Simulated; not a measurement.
Start from InP in the zinc blende structure (space group F-43m, No. 216).

```xyz
2
Lattice="0.0000 2.9798 2.9798 2.9798 0.0000 2.9798 2.9798 2.9798 0.0000" Properties=species:S:1:pos:R:3 pbc="T T T"
In     0.0000     0.0000     0.0000
P      1.4899     1.4899     1.4899
```

Cartesian axes are those of the cell as printed.

Method: PBE, scalar-relativistic without spin-orbit coupling.

For the base:

The valence-band top at Γ is 0.00, 0.00, 0.00 eV. The valley order is Γ 0.44 eV; L along ⟨111⟩ 1.38 eV; X along ⟨100⟩ 1.85 eV.

It is then changed as follows: uniaxial strain ε_zz = +2.00 %, all other strain components held at zero; the atoms relax in the strained cell.

Problem. What happens to the valence-band top at Γ?

Solution. The valence-band top at Γ (three highest levels, from the VBM) becomes 0.00, 0.00, -0.09 eV (base: 0.00, 0.00, 0.00 eV).

Problem. What does the calculation give for the valley order after the change?

Solution. The valley order (the lowest conduction-band minima on the path, energy above the VBM, named in the base's zone) changes from Γ 0.44 eV; L along ⟨111⟩ 1.38 eV; X along ⟨100⟩ 1.85 eV to Γ 0.30 eV; L along [111] 1.30 eV.

The levels and masses belong to the bands next to the band gap. Whether these cells are dynamically stable was not tested.
